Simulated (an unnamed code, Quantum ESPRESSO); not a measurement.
A Quantum ESPRESSO input for a self-consistent single point of LaN (P6_3mc, 4 atoms in the cell) (DFT, PBEsol, plane waves, GBRV 1.5 ultrasoft (PBESOL) pseudopotentials):

```fortran
&CONTROL
  calculation = 'scf'
  prefix = 'LaN'
  outdir = './tmp'
  pseudo_dir = './'
  tprnfor = .true.
  tstress = .true.
/
&SYSTEM
  ibrav = 0
  nat = 4
  ntyp = 2
  ecutwfc = 40
  ecutrho = 200
  occupations = 'fixed'
  nbnd = 24
/
&ELECTRONS
  conv_thr = 1.0d-10
  mixing_beta = 0.7
/
ATOMIC_SPECIES
La   138.9055  la_pbesol_v1.uspp.F.UPF
N     14.0070  n_pbesol_v1.2.uspp.F.UPF
ATOMIC_POSITIONS {crystal}
La    0.333333333    0.666666667    0.997550000
La    0.666666667    0.333333333    0.497550000
N     0.333333333    0.666666667    0.412450000
N     0.666666667    0.333333333    0.912450000
K_POINTS {automatic}
8 8 5  0 0 0
CELL_PARAMETERS {angstrom}
   4.136220233     0.000000000     0.000000000
  -2.068110117     3.582071798     0.000000000
   0.000000000     0.000000000     5.922590000
```

Problem. Write the same calculation as an input for the unnamed code.

Solution. One input that does it (others would too):

Unnamed-code input:
```yaml
# LaN
crystal:
  lattice:
    - [4.136220, 0.000000, 0.000000]
    - [-2.068110, 3.582072, 0.000000]
    - [0.000000, 0.000000, 5.922590]
  atoms:
    - { symbol: La, position_ang: [-0.000002, 2.388049, 5.908080] }
    - { symbol: La, position_ang: [2.068112, 1.194023, 2.946785] }
    - { symbol: N, position_ang: [-0.000002, 2.388049, 2.442772] }
    - { symbol: N, position_ang: [2.068112, 1.194023, 5.404067] }
basis:
  ecutwfc: 420.0
kpoints:
  mp_grid: { grid: [8, 8, 5] }
hamiltonian:
  xc: pbesol
  pseudopotentials: { paw: { folder: ./paw }, kind: paw }
scf:
  occupations: { method: fixed }
output:
  forces: true
  eigenvalues: true
  stress: true
```

Basis settings and potentials, where a program has them, do not carry over. This input uses DFT, PBEsol, plane waves, PAW files made with PBE. Both were run: pressure -2.37 GPa in Quantum ESPRESSO and -2.66 in the unnamed code; largest force 0.016 eV/Å in Quantum ESPRESSO and 0.020 in the unnamed code; gap on the mesh 1.047 eV in Quantum ESPRESSO and 1.019 in the unnamed code. The unnamed code's pressure is the one without its finite-basis correction.

On Quantum ESPRESSO: the starting cell comes from a database of computed structures (which also holds hypothetical and non-ambient phases and stackings), without a prior relaxation at this level.

On the unnamed code: the starting cell comes from a database of computed structures (which also holds hypothetical and non-ambient phases and stackings), without a prior relaxation at this level.
